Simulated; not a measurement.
Substrate model: Si(111) 1x1 surface, 6 top atoms, 3 bilayers, bottom bilayer H-capped and fixed, every top atom capped by H; cell 11.5 x 6.6 Å; one H replaced by SH; about 7 Å thick over the host's atoms, 18 atoms held. Calculation: PBE-D3(BJ) (plane waves to 420 eV, PAW). k mesh 1 x 2 x 1. The slab states were run without spin polarisation. A thicker slab, a larger cell or a denser mesh can move such energies by a tenth of an eV or more. All energies are electronic energies at 0 K, without vibrations. Each state was relaxed from one prepared geometry.

End state of this step: TMA exchanges a ligand with a surface S-H group and alkane forms. Atoms near the product:

```
atom    x (Å)  y (Å)   z (Å)
------  -----  -----  ------
H(30)   3.997  6.713  10.976
S(47)   5.593  3.287  11.667
H(48)   4.019  4.527  14.076
Al(a0)  4.732  7.968  12.479
C(a1)   3.926  4.445  15.165
H(a2)   2.895  4.185  15.429
H(a3)   4.606  3.667  15.532
H(a4)   4.192  5.402  15.626
C(a5)   6.117  6.829  13.265
H(a6)   5.940  6.775  14.352
H(a7)   6.101  5.798  12.886
H(a8)   7.121  7.242  13.105
C(a9)   2.879  7.985  13.126
H(a10)  2.577  6.972  13.432
H(a11)  2.802  8.638  14.009
H(a12)  2.156  8.348  12.385
```

Question: What energy does it take to move CH4 into the gas, one a cell, with the surface relaxed behind it, and what are its closest contacts before it leaves?

Answer: 0.12 eV. Its closest contacts to the rest of the cell: H(a4)...H(a6) 2.56 Å, H(a2)...H(a11) 2.61 Å, H(48)...H(a7) 2.71 Å.

Here TMA is trimethylaluminium monomer, Al(CH3)3.
